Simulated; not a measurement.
Take SnTe in the rock salt structure (space group Fm-3m, No. 225; a = 6.409 Å) as the base. Axes: x, y, z lie along the cube axes.

All numbers come from PBE, scalar-relativistic without spin-orbit coupling, earlier PAW set.

Strains are applied to the cell and any free atomic positions relax; under biaxial strain the out-of-plane vector relaxes too.

One change was made to it. Results:

The pressure (mean of the normal stresses, compression positive) stays 0.0 GPa; the energy hardly moves.

Q: What was done to the base?
(A) biaxial strain −4.05 %, plane normal [110], relaxed out of plane
(B) tensor shear ε_xz = +0.39 %
(C) biaxial strain +3.11 %, plane normal [001], relaxed out of plane

A: B, tensor shear ε_xz = +0.39 %. For comparison, the energy relative to the base in the other runs: biaxial strain +3.11 %, plane normal [001], relaxed out of plane gives +21 meV/atom; biaxial strain −4.05 %, plane normal [110], relaxed out of plane gives +32 meV/atom.

Stability against distortions was not tested. All final runs are without spin polarisation.
